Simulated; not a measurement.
Base system: KTaO3 in the cubic perovskite structure (space group Pm-3m, No. 221; a = 3.952 Å). Axes: x, y, z lie along the cube axes.

Level of theory: LDA, PAW, cutoff 420 eV, no SOC.

Base values:

```
Item                            Result
-----------------------------  -------
Shortest interatomic distance  1.976 Å
```

Now apply this change: compressive biaxial strain of 2.00 % in the plane normal to [111], as in epitaxy on a mismatched substrate; the out-of-plane cell vector relaxes, while symmetry (R-3m, five-atom cell) holds the atoms at their ideal fractional positions, so polar shifts and octahedral rotations are excluded.

Task: What does the calculation give for the energy relative to the base, out-of-plane strain, in-plane stress and shortest interatomic distance after the change?

Result: The energy grows by 12 meV/atom; the out-of-plane strain is +1.77 %; the mean in-plane stress (compression positive) comes out as +7.8 GPa; the shortest interatomic distance decreases by 0.014 Å (1.976 Å → 1.962 Å).

Whether these cells are dynamically stable was not tested.
